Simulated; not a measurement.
## Ga(P,N) alloys, zinc blende start, 32-atom cells

Cells and atoms relaxed. Order is of the mixed sites (0 random, negative unlike neighbours favoured); cells of high symmetry are ordered arrangements. Sheared cells and those that changed their type are left out. Enthalpies are against end members in the zinc blende type. The zinc blende type need not be the stable form of GaN, so that mixing against the stable forms can cost more.

The numbers are results of PBE (plane waves to 420 eV, PAW), not measurements. Spin–orbit coupling is left out; PBE gaps are too small against experiment.

| site fractions | space group | order in the first shell | volume (Å³/atom) | mixing enthalpy (meV a site of the first mixed sublattice) | PBE gap (eV) |
|---|---|---|---|---|---|
| (1) P 0.812, N 0.188 | C2 | -0.09 | 18.85 | 187 | 0.46 |
| (2) P 0.875, N 0.125 | Fmm2 | -0.05 | 19.51 | 126 | 0.70 |
| (3) P 0.938, N 0.062 | I-43m | -0.07 | 20.18 | 67 | 0.95 |
| (4) P 0.938, N 0.062 | I-43m | -0.07 | 20.18 | 67 | 0.95 |
